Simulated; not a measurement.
Consider Sr in the fcc (Cu type) structure (space group Fm-3m, No. 225; a = 6.029 Å). Axes: x, y, z lie along the cube axes.

The values are results of PBE, scalar-relativistic without spin-orbit coupling, earlier PAW set, not measurements.

For the base:

The shortest interatomic distance comes out as 4.263 Å and the band gap is zero.

One thing is altered: a free-standing slab of 5 layers (5 atoms, 1 a layer) is cut normal to [111], with 15 Å of vacuum and the in-plane cell held at bulk.

**Question.** What does the calculation give for the excess energy per area of both faces, shortest interatomic distance, change of the spacing d23 from its bulk value of 3.481 Å, change of the spacing d12 from its bulk value of 3.481 Å and band gap after the change?

**Answer.** The excess energy per area of both faces (slab less bulk energy over the cell's area: twice a surface energy) amounts to 0.70 J/m² (uncertain by up to 0.05 J/m²); the shortest interatomic distance shrinks by 0.072 Å to 4.191 Å; the change of the spacing d23 from its bulk value of 3.481 Å is -0.4 %; the change of the spacing d12 from its bulk value of 3.481 Å is -2.6 %; the band gap remains zero.

Slab and bulk use different k-meshes, which limits the precision of the excess energy. No phonon test of stability was made.
